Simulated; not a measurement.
The reference is Re in the hcp (Mg type) structure (space group P6_3/mmc, No. 194; a = 2.7764 Å, c = 4.4809 Å; relaxed with 0.1 eV smearing). Axes: x lies along a and z along c of the hexagonal cell.

Level of theory: PBE, PAW, 420 eV (spin-orbit coupling left out).

One thing is altered: the cell is compressed by 2.50 % along x with no lateral relaxation; the atoms relax in the strained cell.

**Question.** Predict the stress tensor and what it implies for the stiffness.

**Answer.** Stress of the strained cell less that of the base (GPa, compression positive):
```
   16.9     0.0     0.0
    0.0     7.2     0.0
    0.0     0.0     5.7
```

Then −Δσ_ii/ε with ε = -0.0250 gives secant stiffness values (nonlinear terms included at this strain): C11 ≈ 676 GPa, C12 ≈ 287 GPa and C13 ≈ 227 GPa.

As a check, the harmonic strain energy −½ V₀ Δσ:ε is 20 meV/atom; the computed energy rise is 19 meV/atom.

Stability against distortions was not tested. The final runs are not spin-polarised.
